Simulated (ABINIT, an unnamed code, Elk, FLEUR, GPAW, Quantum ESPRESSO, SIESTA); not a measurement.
## Code comparison for Ni (Fm-3m, 1 atom in the cell)

Self-consistent single point.

```
CELL_PARAMETERS angstrom
      0.00000     1.73712     1.73712
      1.73712     0.00000     1.73712
      1.73712     1.73712     0.00000
ATOMIC_POSITIONS crystal
  Ni 0.00000 0.00000 0.00000
```
Moments meant for the start (each program seeds them in its own way; μB, in the order of the atoms Ni): 1.0.

All programs got the same cell, k-point mesh and kind of occupations, and the same starting moments (in the unnamed code's words: kpoints.mp_grid.grid = 11 11 11; magnetization.spin_polarized = true; scf.occupations.method = fermi_dirac; scf.occupations.width = 0.1 eV); potentials, basis and cutoffs are each program's usual ones.

```csv
code,model,pressure (GPa),size of the net moment (μB/atom),k-points,cutoff
Elk,"PBE, all-electron FP-LAPW, Elk's shipped species files, default APW+lo basis",–,0.58,56,default
ABINIT,"PBE, PAW (JTH v2.0 PBE PAW)",-5.05,0.58,56,816 eV
GPAW,"PBE, GPAW PAW datasets PBE (gpaw-data 1.0.1)",10.91,0.58,56,850 eV
unnamed code,"PBE, default PAW files",8.31,0.58,56,420 eV
FLEUR,"PBE, all-electron FLAPW (FLEUR), scalar-relativistic valence",–,0.57,56,Kmax 3.6 1/bohr
Quantum ESPRESSO,"PBE, SSSP 1.1.2 precision (PBE) pseudopotentials",8.35,0.59,56,65 Ry
SIESTA,"GGA PBE, numerical atomic orbitals TZP, PseudoDojo PBE standard norm-conserving potentials (rewritten from UPF to PSML)",6.24,0.59,666,grid 300 Ry
```

A dash marks a value that a program does not give, or that is left out as unsure.

The spread over the programs that give each value: pressure within 15.96 GPa; size of the net moment within 0.02 μB/atom.

The starting cell has typed, rounded lattice constants, without a prior relaxation at this level. Its lattice was rescaled by a random factor within 2.5 % of one. On the unnamed code's run: With one magnetic atom in the cell only a parallel order is possible. In the base run, with a pressure of about 8 GPa the cell is away from its equilibrium volume at this level.

Q: Why do the programs differ, and what cannot be compared?

A: Differences of this kind can come from the potentials, where these differ, and from what each basis and cutoff leave unconverged. The valence holds different numbers of electrons (ABINIT 18, GPAW 16, the unnamed code 18, FLEUR 16, Quantum ESPRESSO 18, SIESTA 18). The zero of total energies and Fermi levels follows the potentials and each program's conventions, so they are not compared here. SIESTA uses small atom-centred bases, whose incompleteness enters pressures, forces and empty levels differently from a plane-wave cutoff. Elk and FLEUR treat all electrons, but the usual bases taken here (sphere radii, linearisation, local orbitals, empty states) were not tested for convergence, so the values are no reference for the others. The unnamed code's pressure is given at a fixed set of plane waves, as the other plane-wave codes print theirs; with its correction for the finite basis it is 8.38 GPa. Site moments depend on each program's spheres or projections; the total moment of the cell does not. The programs reduce the same mesh by symmetry to different extents, which changes the work and not the result. In the pressure, ABINIT (by 13.38), GPAW (by 2.58) and SIESTA (by 2.09) lie more than 1 GPa from the median of the plane-wave programs. ABINIT's negative pressure would mean a stretched cell, while every other program that gives a pressure finds it compressed. It is a numerical artefact of that run's setup, not a result for Ni, and it makes most of the spread in pressure.

Keys are those of the unnamed code.
